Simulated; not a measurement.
# How the equilibrium volume per atom of SiRh (model structure, started from the FeB type, Pnma, No. 62, 8 atoms in the cell) moves with the method

No measured value is used here.

```json
[
 {"level (code)": "PBE", "value (Å³/atom)": "13.79"},
 {"level (code)": "PBEsol", "value (Å³/atom)": "___"},
 {"level (code)": "PBE-D3(BJ)", "value (Å³/atom)": "13.21"}
]
```

### Question
What belongs in the gaps?

### Answer

- PBEsol, value (Å³/atom): 13.30

The program's density-functional and Hartree–Fock values are scalar-relativistic unless marked +SOC, with PAW data made under PBE.

A model structure was made by putting elements into a prototype or built by hand; it is no filed structure, need not be a known phase, and can be a saddle point held by its symmetry.
